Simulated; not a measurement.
Take Mn3Rh in the Cu3Au type structure (space group Pm-3m, No. 221; a non-magnetic model state, not spin-polarised, though real Mn3Rh is an antiferromagnet; relaxed with 0.1 eV smearing) as the base.

```yaml
crystal:
  lattice:
    - [3.55343, 0.00000, 0.00000]
    - [0.00000, 3.55343, 0.00000]
    - [0.00000, 0.00000, 3.55343]
  atoms:
    - { symbol: Mn, position: [0.00000, 0.50000, 0.50000] }
    - { symbol: Mn, position: [0.50000, 0.00000, 0.50000] }
    - { symbol: Mn, position: [0.50000, 0.50000, 0.00000] }
    - { symbol: Rh, position: [0.00000, 0.00000, 0.00000] }
```

Cartesian axes are those of the cell as printed.

Calculations: PBEsol, spin-orbit coupling left out.

Strains are applied to the cell and any free atomic positions relax; under biaxial strain the out-of-plane vector relaxes too; under stress the whole cell relaxes.

One change was made to it. Results:

| quantity | base | after |
|---|---|---|
| energy relative to the base (free energy F) | 0 meV/atom | +37 meV/atom |
| band gap | zero | zero |

Question: Which of these changes matches the shifts?
(A) uniaxial strain ε_yy = −1.22 %
(B) biaxial strain −0.94 %, plane normal [001], relaxed out of plane
(C) isotropic strain −1.91 %
(D) uniaxial stress, 2 GPa compression along z

Answer: C, isotropic strain −1.91 %. For comparison, the energy relative to the base in the other runs: uniaxial strain ε_yy = −1.22 % gives +2.3 meV/atom; biaxial strain −0.94 %, plane normal [001], relaxed out of plane gives +2.6 meV/atom; uniaxial stress, 2 GPa compression along z gives +0.5 meV/atom.

Beyond what the load breaks, stability against distortions was not tested. Parallel moments seeded on Mn were not kept for the base, and the triangular antiferromagnetic order of real Mn3Rh was not tried. The cell (3.55 Å, from a start at 3.81 Å) and the energies therefore belong to the non-magnetic state, not to the real magnet. All final runs are without spin polarisation.
